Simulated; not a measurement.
# Relaxation of the atoms of the (110) slab of TiAl (cut from a parent of space group no. 123; 8 atoms in the cell) at several settings

```
CELL_PARAMETERS angstrom
      4.06642     0.00000     0.00000
      0.00000     3.97500     0.00000
      0.00000     0.00000    19.96250
ATOMIC_POSITIONS crystal
  Ti 0.49831 0.25936 0.34998
  Ti 0.50257 0.74308 0.45050
  Ti 0.49919 0.25298 0.54965
  Ti 0.50047 0.74275 0.64835
  Al 0.99965 0.75245 0.35125
  Al 0.00747 0.25327 0.45276
  Al 0.99796 0.75077 0.54834
  Al 0.99438 0.24535 0.64918
```

Base: revPBE, default PAW files made with PBE run with an electronic-structure code. Its settings: basis.ecutwfc = 420 eV; kpoints.mp_grid.grid = 6 6 1; hamiltonian.xc = revpbe; hamiltonian.pseudopotentials = {kind: paw} (the program's default PAW files); scf.occupations.method = methfessel_paxton; scf.occupations.width = 0.1 eV.

Each line gives the change from the base single point and the result:

- atoms moved at random; relax: default → atoms; relax.f_tol: default → 0.1 eV/Å: pressure averaged over the cell with its vacuum -0.90 GPa; largest force (vector length) 0.040 eV/Å; relaxation steps 3; free energy against the base single point -10.8 meV/atom.
- atoms moved at random; scf.convergence.dr2_threshold: default (1e-07 eV) → 0.001 eV; relax: default → atoms; relax.f_tol: default → 0.03 eV/Å: pressure averaged over the cell with its vacuum -0.90 GPa; largest force (vector length) 0.016 eV/Å; relaxation steps 4; free energy against the base single point -10.8 meV/atom.
- atoms moved at random; relax: default → atoms; relax.f_tol: default → 0.03 eV/Å: pressure averaged over the cell with its vacuum -0.88 GPa; largest force (vector length) 0.002 eV/Å; relaxation steps 4; free energy against the base single point -10.9 meV/atom.

The starting cell comes from a database of computed structures (which also holds hypothetical and non-ambient phases and stackings), without a prior relaxation at this level. The slab is cut from that crystal. In the base single point its faces are unrelaxed and its atoms displaced at random (the positions above); the relaxations start from other random displacements. The energies against the base therefore also hold the undoing of the base's displacements, and aren't surface relaxation energies alone. Spin polarisation is off.

Keys are those of the program.
